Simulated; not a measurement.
```
GaSe
1.0
    3.58132     0.00000     0.00000
   -1.79066     3.30150     0.00000
    0.00000     0.00000    16.09877
Ga Se
4 4
Direct
  0.32966   0.65932   0.17422
  0.67034   0.34068   0.67422
  0.67034   0.34068   0.82578
  0.32966   0.65932   0.32578
  0.34364   0.68729   0.59897
  0.65636   0.31271   0.09897
  0.65636   0.31271   0.40103
  0.34364   0.68729   0.90103
```

No spin polarisation.

Method: PBE-D3(BJ), no SOC, earlier PAW set. k-mesh 10×10×2 (Γ-centred); smearing 0.05 eV (Fermi–Dirac).

### Question
Estimate the electron mass (principal values).

### Answer
0.22, 0.35, 0.50 mₑ (at S).

### Question
Predict the space group.

### Answer
Cmcm (No. 63).

### Question
Predict the band gap.

### Answer
1.08 eV.

### Question
Predict the gap character.

### Answer
Indirect, Γ → S.

Load acts through the strain it causes; cell and atoms are relaxed under it. Masses are band curvatures over ±0.01 Å⁻¹ around the edge. Beyond what the load breaks, stability against distortions was not tested. The cell was made from GaSe in the beta-GaS type structure (space group P6_3/mmc, No. 194; layered, stacked along the Cartesian z axis) by this change: uniaxial stress, 5 GPa compression along x.
